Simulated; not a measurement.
WS2 (2H layers), cell W32S64, started from the crystal [in the run: mean temperature 1217 K (target 1250 K); density 7.58 g/cm³, volume +3 % from the start crystal's; mean pressure 0.4 GPa against a target of 0; under uneven stress (diagonal components 1.1 GPa apart)]; MD at a mean temperature of 1217 K and a mean pressure of 0.4 GPa, 1.7 ps sampled (in preparation the cell's angles were held), k-points: Γ only, no spin polarisation or spin-orbit coupling.

Prepared at the same level. The cell wasn't fully relaxed to the target pressure: the run's mean is 0.4 GPa. On the run's last frame a denser k-mesh moved the forces by 0.033 eV/Å rms, the static pressure by -0.40 GPa and the free energy by -18 meV/atom, which is about how far such values are converged. Warnings of the run: stress scf threshold loose, symmetry auto disabled.

Question: Give the mean vibrational (phonon) frequency; list of vibrational (phonon) peaks (above a quarter of the tallest; of peaks within two resolution widths the taller alone) at the level PBE + D3(BJ) run with an electronic-structure code.

Answer: 
| Property | Value |
|---|---|
| mean vibrational (phonon) frequency | 8.4 THz |
| list of vibrational (phonon) peaks (above a quarter of the tallest; of peaks within two resolution widths the taller alone) | 4.1, 9.9 THz (resolution 1.2 THz) |
